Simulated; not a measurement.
Step by step: surface energy of the Be(1 0 -1 0) slab, the mean of its two faces

Consider the surface energy of the Be(1 0 -1 0) slab, the mean of its two faces. Reaction: 16 Be (hcp) → cell A.

A: a slab of Be (hcp, P6₃/mmc) cut along (1 0 -1 0), 16 atoms, rectangular cell of 2.26 × 3.56 Å (8.1 Å²), symmetry Pmma, 14.1 Å thick under 16 Å of vacuum, in-plane vectors held at the crystal's; planes from bottom to top: Be × 16; all atoms within 0.5 Å of the crystal's sites, so no reconstruction; spin state with PBE: run without spin.

The program with PAW potentials; structures come from PBE relaxations, nuclei static, no net charge. The program runs with its default PAW set. Other levels take these structures. The lattices are those relaxed with PBE, so at other levels the solids can be strained, which adds to the spread. A dispersion term (D3(BJ), or D4 for r2SCAN) was computed beside these levels and is taken off wherever the name lacks it.

Total energies of the cells in eV, at zero smearing width. They compare only within one column; the weights balance every element.

| cell | atoms | weight | PBE | r2SCAN+D4 |
|---|---|---|---|---|
| A: Be(1 0 -1 0) slab | 16 | +1 | -1482.30042 | -1492.01609 |
| Be (hcp) | 2 | −8 | -185.52911 | -186.76436 |

PBE: (-1482.30042) − 8 × (-185.52911) = 1.9324 eV; dividing by 2 × 8.067 Å² and converting at 16.022 J/m² per eV/Å² gives 1.92 J/m².

r2SCAN+D4: (-1492.01609) − 8 × (-186.76436) = 2.0988 eV; dividing by 2 × 8.067 Å² and converting at 16.022 J/m² per eV/Å² gives 2.08 J/m².
